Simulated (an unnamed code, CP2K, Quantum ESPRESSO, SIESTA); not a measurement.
**One structure in several programs: Ba₂PdO₃ (P1, 6 atoms in the cell)**

Self-consistent single point, at a second geometry (atoms moved at random). First geometry:

```yaml
crystal:
  lattice:
    - [-1.93974, 2.05751, 6.68574]
    - [1.93974, -2.05751, 6.68574]
    - [1.93974, 2.05751, -6.68574]
  atoms:
    - { symbol: Ba, position: [0.64529, 0.64529, 0.00000] }
    - { symbol: Ba, position: [0.35471, 0.35471, 0.00000] }
    - { symbol: Pd, position: [0.00000, 0.00000, 0.00000] }
    - { symbol: O, position: [0.84579, 0.84579, 0.00000] }
    - { symbol: O, position: [0.15421, 0.15421, 0.00000] }
    - { symbol: O, position: [0.50000, 0.00000, 0.50000] }
```

Second geometry:
```
Ba2PdO3
1.0
   -1.93974     2.05751     6.68574
    1.93974    -2.05751     6.68574
    1.93974     2.05751    -6.68574
Ba Pd O
2 1 3
Direct
  0.65744   0.64263   0.00829
  0.34804   0.34410   0.99195
  0.99894   0.01196   0.01126
  0.84557   0.84784   0.99566
  0.16004   0.15145   0.00410
  0.48996   0.00202   0.48875
```

Shared settings, as the unnamed code writes them: kpoints.mp_grid.grid = 6 6 6; scf.occupations.method = fermi_dirac; scf.occupations.width = 0.1 eV. Potentials and cutoffs stand in the table.

```csv
code,model,ΔF from the first geometry (meV/atom),pressure (GPa),largest force (eV/Å),cutoff
SIESTA,"GGA PBEsol, numerical atomic orbitals TZP, PseudoDojo PBEsol standard norm-conserving potentials (rewritten from UPF to PSML)",20.4,-0.82,1.236,grid 400 Ry
CP2K,"PBEsol, GPW, DZVP-MOLOPT-PBE-GTH basis, GTH-PBE potentials (POTENTIAL_UZH)",11.1,-0.39,0.644,grid 500 Ry
Quantum ESPRESSO,"PBEsol, GBRV 1.5 ultrasoft (PBESOL) pseudopotentials",10.2,-2.55,0.610,40 Ry
unnamed code,"PBEsol, PAW files made with PBE",9.5,-4.02,0.563,default
```

Size of the force on each atom (eV/Å): Sizes of forces hide their directions.

| code | Ba1 | Ba2 | Pd3 | O4 | O5 | O6 |
|---|---|---|---|---|---|---|
| SIESTA | 0.832 | 1.236 | 0.590 | 1.012 | 0.468 | 0.667 |
| CP2K | 0.368 | 0.632 | 0.577 | 0.582 | 0.246 | 0.644 |
| Quantum ESPRESSO | 0.344 | 0.552 | 0.551 | 0.610 | 0.237 | 0.601 |
| unnamed code | 0.359 | 0.538 | 0.518 | 0.530 | 0.205 | 0.563 |

On the unnamed code's run: spin polarisation is off.

The spread over the programs that give each value: ΔF from the first geometry within 10.9 meV/atom; pressure within 3.63 GPa; largest force within 0.673 eV/Å.

SIESTA and CP2K use small atom-centred bases, whose incompleteness enters pressures, forces and empty levels differently from a plane-wave cutoff. The unnamed code's pressure is given at a fixed set of plane waves, as the other plane-wave codes print theirs; with its correction for the finite basis it is -3.74 GPa (the shift of 0.28 GPa shows how far the cutoff is from converged). In the pressure, SIESTA (by 2.47) and CP2K (by 2.89) lie more than 1 GPa from the median of the plane-wave programs. In the force vectors, SIESTA (by 0.693) and CP2K (by 0.109) lie more than 0.08 eV/Å from the median of the plane-wave programs.

The starting cell comes from a database of computed structures (which also holds hypothetical and non-ambient phases and stackings), without a prior relaxation at this level. For this run, on top of that: atoms moved at random.

Keys are those of the unnamed code.
